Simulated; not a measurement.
zincblende CdS (F-43m): a fit under hydrostatic pressure (both signs)

Cell and atoms relaxed with r2SCAN to each stress σ (compression positive); gaps by r2SCAN with spin-orbit coupling, rigid bands (plane waves, PAW). Unloaded cell: a = b = c = 4.1563 Å, α = β = γ = 60.00°.

```csv
σ (GPa),ln(V/V₀) (%),gap (eV)
0,0,1.530
-2.00,3.58,1.447
5.00,-7.06,1.691
10.00,-12.50,1.806
```

Task: Fit E_g = 1.530 eV + aσ + bσ² and ε = cσ + dσ² to the loaded rows by least squares.

Result: a = 0.0380 eV/GPa, b = -0.00105 eV/GPa²; c = -1.64 %/GPa, d = 0.0391 %/GPa².

Task: One run was withheld, at σ = 2.00 GPa. Predict its gap and its ln(V/V₀), then set them beside the run.

Result: E_g = 1.530 + (0.0380)(2.00) + (-0.00105)(2.00)² = 1.602 eV and ε = (-1.64)(2.00) + (0.0391)(2.00)² = -3.12 %. The run gave 1.602 eV and -3.07 %, misses of 0.000 eV and 0.05 percentage points.

Gaps are resolved to about 0.01 eV; third decimals are kept for the arithmetic. Every relaxation keeps the zincblende phase (space group F-43m under this load), so a transition, a distortion that breaks the symmetry or fracture can't show.

CdS (F-43m) is not the form stable at room temperature and pressure; it is a metastable, high-pressure, high- or low-temperature or hypothetical form.
